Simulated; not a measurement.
# Cotunnite ZrO₂ (model structure): properties by level of theory

```csv
level (code),equilibrium volume per atom (Å³/atom),formation enthalpy (eV/atom)
LDA,9.70,-3.782
PBE,10.31,-3.304
PBEsol,9.94,-3.454
r²SCAN,10.11,-3.658
```

The program's density-functional and Hartree–Fock values are scalar-relativistic unless marked +SOC, with PAW data made under PBE.

The computed numbers hold no vibrational or temperature effects.

A model structure was made by putting elements into a prototype or built by hand; it is no filed structure, need not be a known phase, and can be a saddle point held by its symmetry.

The program is a first-principles code.
